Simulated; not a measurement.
α-quartz-type GeO₂ (metastable phase): band gap by level of theory

No measured gap is given here.

| level (code) | value (eV) | cell (Å³/atom) |
|---|---|---|
| LDA+SOC | 3.27 (indirect) | 13.53 |
| PBE+SOC | 3.45 (indirect) | 13.53 |
| RPBE | ___ | 13.53 |
| PBE-D3(BJ) | ___ | 13.72 |
| r²SCAN+SOC | 4.07 (indirect) | 13.53 |
| r²SCAN-D4 | 4.25 (indirect) | 13.32 |
| PBE0+SOC | 6.06 (indirect) | 13.53 |

### Question
Complete the blanks.

### Answer

- RPBE, value (eV): 3.59 (indirect)
- PBE-D3(BJ), value (eV): 3.30 (indirect)

Computed values are for a static lattice. Spin–orbit coupling is included only where a level's name says +SOC; with heavier elements it mostly lowers gaps and can invert bands.  Values are at the measured cell (atoms relaxed with PBEsol); PBE-D3(BJ) at the level's own equilibrium cell; r²SCAN-D4 at the level's own equilibrium cell. Cutoffs and k meshes differ between the levels. The program's density-functional and Hartree–Fock values are scalar-relativistic unless marked +SOC, with PAW data made under PBE.
